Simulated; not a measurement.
Given:

```yaml
crystal:
  lattice:
    - [4.09366, 0.00000, 0.00000]
    - [0.00000, 4.09366, 0.00000]
    - [2.04683, 2.04683, 2.89466]
  atoms:
    - { symbol: Al, position: [0.00000, 0.00000, 0.00000] }
    - { symbol: As, position: [0.25000, 0.75000, 0.50000] }
```

Space group of this cell: F-43m, zinc blende. The cell is strained (all lengths scaled by 1.02); by r2SCAN its mean pressure is -3.9 GPa.

Transport runs along the normal of the first two printed cell vectors, the (001) plane of the conventional cell.

The gap is the functional's own, uncorrected, and κ follows it; spin-orbit coupling is left out. Mid-gap values are interpolated between the computed energies.

### Question
Predict the band gap and the smallest decay constant κ at mid-gap from r2SCAN.

### Answer
Gap 1.90 eV on a 10×10×10 mesh; κ = 0.127 1/Å, at the zone centre.
